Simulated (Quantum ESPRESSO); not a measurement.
A self-consistent single point of ZrO₂ (Pca2_1, 12 atoms in the cell) with Quantum ESPRESSO

Level of theory: PBEsol, PseudoDojo standard norm-conserving (PBESOL) pseudopotentials (plane waves; Quantum ESPRESSO 7.5).

Input as run:

```fortran
&CONTROL
    calculation = 'scf'
    prefix = 'run'
    outdir = './out'
    pseudo_dir = './'
    tprnfor = .true.
    tstress = .true.
/
&SYSTEM
    ibrav = 0
    nat = 12
    ntyp = 2
    ecutwfc = 85
    occupations = 'fixed'
    nbnd = 50
/
&ELECTRONS
    conv_thr = 1.0d-10
/
ATOMIC_SPECIES
Zr    91.2240  Zr.upf
O     15.9990  O.upf
ATOMIC_POSITIONS {crystal}
Zr    0.0302700000    0.7335400000    0.7490600000
Zr    0.9697300000    0.2664600000    0.2490600000
Zr    0.4697300000    0.7335400000    0.2490600000
Zr    0.5302700000    0.2664600000    0.7490600000
O     0.2298800000    0.4633000000    0.5008400000
O     0.7701200000    0.5367000000    0.0008400000
O     0.2701200000    0.4633000000    0.0008400000
O     0.7298800000    0.5367000000    0.5008400000
O     0.3650300000    0.9326400000    0.6061100000
O     0.6349700000    0.0673600000    0.1061100000
O     0.1349700000    0.9326400000    0.1061100000
O     0.8650300000    0.0673600000    0.6061100000
K_POINTS {automatic}
3 3 3  1 1 1
CELL_PARAMETERS {angstrom}
   5.3954080000     0.0000000000     0.0000000000
   0.0000000000     5.1822530000     0.0000000000
   0.0000000000     0.0000000000     5.2092540000
```

Output, abridged:

```
     Message from routine setup:
     using ibrav=0 with symmetry is DISCOURAGED, use correct ibrav instead
     G-vector sticks info
     --------------------
     sticks:   dense  smooth     PW     G-vecs:    dense   smooth      PW
     Sum        2699    2699    753               104063   104063   15427

     bravais-lattice index     =            0
     lattice parameter (alat)  =      10.1958  a.u.
     unit-cell volume          =     982.9129 (a.u.)^3
     number of atoms/cell      =           12
     number of atomic types    =            2
     number of electrons       =        96.00
     number of Kohn-Sham states=           50
     kinetic-energy cutoff     =      85.0000  Ry
     charge density cutoff     =     340.0000  Ry
     scf convergence threshold =      1.0E-10
     mixing beta               =       0.7000
     number of iterations used =            8  plain     mixing
     Exchange-correlation= PBESOL
                           (   1   4  10   8   0   0   0)

     crystal axes: (cart. coord. in units of alat)
               a(1) = (   1.000000   0.000000   0.000000 )
               a(2) = (   0.000000   0.960493   0.000000 )
               a(3) = (   0.000000   0.000000   0.965498 )

     reciprocal axes: (cart. coord. in units 2 pi/alat)
               b(1) = (  1.000000  0.000000  0.000000 )
               b(2) = (  0.000000  1.041132  0.000000 )
               b(3) = (  0.000000  0.000000  1.035735 )

     ./Zr.upf
     Pseudo is Norm-conserving + core correction, Zval = 12.0
     Using radial grid of 1604 points,  6 beta functions with:

     ./O.upf
     Pseudo is Norm-conserving + core correction, Zval =  6.0
     Using radial grid of  936 points,  5 beta functions with:

     atomic species   valence    mass     pseudopotential
     Zr               12.00    91.22400     Zr( 1.00)
     O                 6.00    15.99900     O ( 1.00)

      4 Sym. Ops. (no inversion) found ( 3 have fractional translation)

   Cartesian axes

     site n.     atom                  positions (alat units)
         1        Zr     tau(   1) = (   0.0302700   0.7045602   0.7232157  )
         2        Zr     tau(   2) = (   0.9697300   0.2559330   0.2404669  )
         3        Zr     tau(   3) = (   0.4697300   0.7045602   0.2404669  )
         4        Zr     tau(   4) = (   0.5302700   0.2559330   0.7232157  )
         5        O      tau(   5) = (   0.2298800   0.4449965   0.4835599  )
         6        O      tau(   6) = (   0.7701200   0.5154967   0.0008110  )
         7        O      tau(   7) = (   0.2701200   0.4449965   0.0008110  )
         8        O      tau(   8) = (   0.7298800   0.5154967   0.4835599  )
         9        O      tau(   9) = (   0.3650300   0.8957944   0.5851978  )
        10        O      tau(  10) = (   0.6349700   0.0646988   0.1024490  )
        11        O      tau(  11) = (   0.1349700   0.8957944   0.1024490  )
        12        O      tau(  12) = (   0.8650300   0.0646988   0.5851978  )

     number of k points=     8
                       cart. coord. in units 2pi/alat
        k(    1) = (   0.1666667   0.1735220   0.1726225), wk =   0.5925926
        k(    2) = (   0.1666667   0.1735220  -0.5178676), wk =   0.2962963
        k(    3) = (   0.1666667  -0.5205659   0.1726225), wk =   0.2962963
        k(    4) = (   0.1666667  -0.5205659  -0.5178676), wk =   0.1481481
        k(    5) = (  -0.5000000   0.1735220   0.1726225), wk =   0.2962963
        k(    6) = (  -0.5000000   0.1735220  -0.5178676), wk =   0.1481481
        k(    7) = (  -0.5000000  -0.5205659   0.1726225), wk =   0.1481481
        k(    8) = (  -0.5000000  -0.5205659  -0.5178676), wk =   0.0740741

     Dense  grid:   104063 G-vectors     FFT dimensions: (  60,  60,  60)

     Initial potential from superposition of free atoms

     starting charge      95.9913, renormalised to      96.0000

     Self-consistent Calculation

     iteration #  1     ecut=    85.00 Ry     beta= 0.70
     Davidson diagonalization with overlap
     ethr =  1.00E-02,  avg # of iterations =  2.0

     total energy              =    -668.08179818 Ry
     estimated scf accuracy    <       4.28304508 Ry

     iteration #  2     ecut=    85.00 Ry     beta= 0.70
     Davidson diagonalization with overlap
     ethr =  4.46E-03,  avg # of iterations =  5.8

     total energy              =    -667.72574265 Ry
     estimated scf accuracy    <      12.60510576 Ry

     iteration #  3     ecut=    85.00 Ry     beta= 0.70
     Davidson diagonalization with overlap
     ethr =  4.46E-03,  avg # of iterations =  4.5

     total energy              =    -670.16873440 Ry
     estimated scf accuracy    <       0.06191845 Ry

   [... 12 blocks of this kind left out ...]

     iteration # 16     ecut=    85.00 Ry     beta= 0.70
     Davidson diagonalization with overlap
     ethr =  2.76E-12,  avg # of iterations =  1.1

     total energy              =    -670.27931889 Ry
     estimated scf accuracy    <          9.5E-10 Ry

     iteration # 17     ecut=    85.00 Ry     beta= 0.70
     Davidson diagonalization with overlap
     ethr =  9.93E-13,  avg # of iterations =  3.6

     End of self-consistent calculation

          k = 0.1667 0.1735 0.1726 ( 13009 PWs)   bands (ev):

   -37.7367 -37.7070 -37.7012 -37.7004 -16.1342 -16.1071 -16.0944 -15.8978
   -15.8485 -15.8085 -15.7859 -15.7581 -15.7379 -15.7205 -15.6504 -15.6446
    -6.9876  -6.2026  -6.0529  -6.0282  -5.6147  -5.5818  -5.4771  -5.3988
     5.3957   5.5431   5.6519   5.8433   6.0242   6.4631   6.8721   6.9781
     7.0916   7.1984   7.5803   7.7425   8.0744   8.2204   8.3511   8.5019
     8.7499   8.8857   9.0739   9.1621   9.3467   9.5033   9.7798   9.9193
    14.0048  14.2199

          k = 0.1667 0.1735-0.5179 ( 13000 PWs)   bands (ev):

   -37.7189 -37.7189 -37.7037 -37.7037 -16.0722 -16.0722 -15.9824 -15.9824
   -15.9115 -15.9115 -15.7509 -15.7509 -15.7051 -15.7051 -15.6847 -15.6847
    -6.4625  -6.4625  -6.1253  -6.1253  -5.6315  -5.6315  -5.4511  -5.4511
     5.7184   5.7184   6.1455   6.1455   6.4377   6.4377   6.7168   6.7168
     7.1112   7.1112   7.5024   7.5024   7.9205   7.9205   8.2569   8.2569
     8.6383   8.6383   8.9415   8.9415   9.5533   9.5533   9.7480   9.7480
    13.8262  13.8262

   [... 6 blocks of this kind left out ...]

     highest occupied, lowest unoccupied level (ev):     9.9193   13.7621

!    total energy              =    -670.27931889 Ry
     estimated scf accuracy    <          8.8E-11 Ry

     The total energy is the sum of the following terms:
     one-electron contribution =    -120.90092226 Ry
     hartree contribution      =     115.76164653 Ry
     xc contribution           =    -145.50777965 Ry
     ewald contribution        =    -519.63226351 Ry

     convergence has been achieved in  17 iterations

     Forces acting on atoms (cartesian axes, Ry/au):

     atom    1 type  1   force =     0.00578304    0.00587926    0.00110106
     atom    2 type  1   force =    -0.00578304   -0.00587926    0.00110106
     atom    3 type  1   force =    -0.00578304    0.00587926    0.00110106
     atom    4 type  1   force =     0.00578304   -0.00587926    0.00110106
     atom    5 type  2   force =    -0.00625553    0.00762550   -0.00022417
     atom    6 type  2   force =     0.00625553   -0.00762550   -0.00022417
     atom    7 type  2   force =     0.00625553    0.00762550   -0.00022417
     atom    8 type  2   force =    -0.00625553   -0.00762550   -0.00022417
     atom    9 type  2   force =     0.00059314    0.00423409   -0.00087689
     atom   10 type  2   force =    -0.00059314   -0.00423409   -0.00087689
     atom   11 type  2   force =    -0.00059314    0.00423409   -0.00087689
     atom   12 type  2   force =     0.00059314   -0.00423409   -0.00087689

     Total force =     0.027247     Total SCF correction =     0.000008

          total   stress  (Ry/bohr**3)                   (kbar)     P=     -164.58
  -0.00109462   0.00000000   0.00000000         -161.02        0.00        0.00
   0.00000000  -0.00116989   0.00000000            0.00     -172.10        0.00
   0.00000000   0.00000000  -0.00109195            0.00        0.00     -160.63

   JOB DONE.
```

The run converged in 17 iterations.

The starting cell comes from a database of computed structures (which also holds hypothetical and non-ambient phases and stackings), without a prior relaxation at this level. Its lattice was rescaled by a random factor within 2.5 % of one. With a pressure of about -16 GPa the cell is away from its equilibrium volume at this level. The shifted mesh does not hold Γ, so a gap read on it misses any band edge there.

Cost on one core of a shared machine: roughly 80 s.
